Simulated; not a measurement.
Base system: SrIr$_{2}$ in the cubic Laves (MgCu2 type) structure (space group Fd-3m, No. 227; a = 7.6398 Å). Axes: x, y, z lie along the cube axes.

Now apply this change: a pure shear with ε_xz = ε_zx = 0.0342; the atoms relax in the strained cell.

Levels (PAW): PBEsol (420 eV, no spin-orbit coupling); PBEsol+SOC (420 eV, spin-orbit coupling included).

The geometry is relaxed with PBEsol.

```
Quantity           Value
---------------  -------
PBEsol pressure  0.6 GPa
```

With PBEsol+SOC at the same geometry, the pressure goes up by 0.5 GPa, from 0.6 GPa to 1.1 GPa.

Single points use the geometry relaxed with PBEsol. The spin-orbit shifts are approximate. Whether these cells are dynamically stable was not tested. The runs without spin-orbit coupling are not spin-polarised.
